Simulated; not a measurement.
System: BN (model structure, within 0.1 Å of P6/mmm, No. 191, 6 atoms in the cell). Method: HSE06 (plane waves, PAW).

Settings: plane-wave cutoff 460 eV, 9×9×4 k mesh (along the axes of the cell as run), Fermi–Dirac smearing 0.01 eV, scalar-relativistic PAW data made under PBE.

The cell is the one relaxed with PBE-D3(BJ). Conventional cell: a = 3.7352 Å, b = 3.7352 Å, c = 2.6175 Å, α = 90.00°, β = 90.00°, γ = 120.00°.

```
BN
1.0
    3.73522     0.00000     0.00000
   -1.86761     3.23479     0.00000
    0.00000     0.00000     7.85240
B N
3 3
Direct
  0.99972   0.99972   0.50000
  0.00028   0.00000   0.83333
  0.00000   0.00028   0.16667
  0.00062   0.00062   0.00000
  0.99938   0.00000   0.33333
  0.00000   0.99938   0.66667
```

**Question.** List the 15 lowest band energies at Γ of the 6-atom cell as run (three times the conventional cell along c, so bands are folded), above −25 eV (eV, relative to the valence band maximum), grouping those that round alike.

**Answer.** At Γ: -17.29, -16.75 (×2), -9.12 (×2), -7.81, -3.46 (×2), -1.31 (×4), 5.12, 7.71 (×2).

Note: the run warned that its exchange threshold was loose for the stress; cell and atoms aren't relaxed at this level (pressure -1.2 GPa); the cell has widely spaced linear B–N chains along c, whose spacing is that of the PBE-D3(BJ) relaxation.

A model structure was made by putting elements into a prototype or built by hand; it is no filed structure, need not be a known phase, and can be a saddle point held by its symmetry.

The program is a code for electronic structure.
